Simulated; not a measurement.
In a bare Ag wire along [110], 9 atoms a period, spin-degenerate bands cross the Fermi level 7 times between Γ and the zone edge.

Calculation: PBE (plane waves to 420 eV, PAW). Mesh 1×1×22. No spin polarisation. It repeats along c; a and b span vacuum. An idealised model, cut from the bulk lattice. Symmetry and one short period hold its shape; lower forms weren't sought. Values not marked SOC lack spin–orbit coupling.

### Question
What are the conductance and the two-terminal resistance of a perfect, endless piece?

### Answer
Each crossing on the half of the zone with k > 0 has a partner at −k, so it gives one mode in each direction. Counting spin there are 14 modes, each carrying e²/h = 38.74 μS. G = 14 × 38.74 = 542.4 μS and R = 1/G = 1.84 kΩ, whatever the length. Scattering by phonons, roughness and contacts can only raise R.
